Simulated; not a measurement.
# By hand: formation energy of InSb (distorted rock salt, R-3m) from the elements

Subject: the formation energy of InSb (distorted rock salt, R-3m) from the elements. Reaction: Sb (R-3m) + In (I4/mmm) → InSb (distorted rock salt). A negative value means that the right-hand side lies lower. The value is per atom of the solid.

InSb (distorted rock salt, R-3m), 6 atoms in the cell; this is a structure built by hand that this text hasn't matched to a measured one. Conventional cell: a = b = 4.3139 Å, c = 10.3346 Å, α = β = 90.00°, γ = 120.00°.

Method: PAW, neutral cells at 0 K with nuclei at rest, on structures from PBE+D3(BJ). The program runs with its default PAW set. Other levels take these structures. The lattices are those relaxed with PBE+D3(BJ), so at other levels the solids can be strained. The runs are scalar-relativistic, without spin-orbit coupling. The indium cell is fcc slightly squashed along c, whereas real indium is fcc stretched along c, so this reference isn't the measured phase of the element.

Total energies of the cells in eV, at zero smearing width. They compare only within one column; the weights balance every element.

```csv
cell,atoms,weight,r2SCAN+D4
InSb (distorted rock salt),6,+1,-36334.00385
Sb (R-3m),2,−3/2,-12998.57270
In (I4/mmm),1,−3,-5611.93356
```

r2SCAN+D4: (-36334.00385) − 3/2 × (-12998.57270) − 3 × (-5611.93356) = -0.344 eV; dividing by 6 atoms gives -0.06 eV/atom.

What follows from the r2SCAN+D4 value: A formula unit of InSb has 2 atoms, so it forms with -0.0574 × 2 = -0.115 eV, or -11.1 kJ/mol at 96.485 kJ/mol per eV.
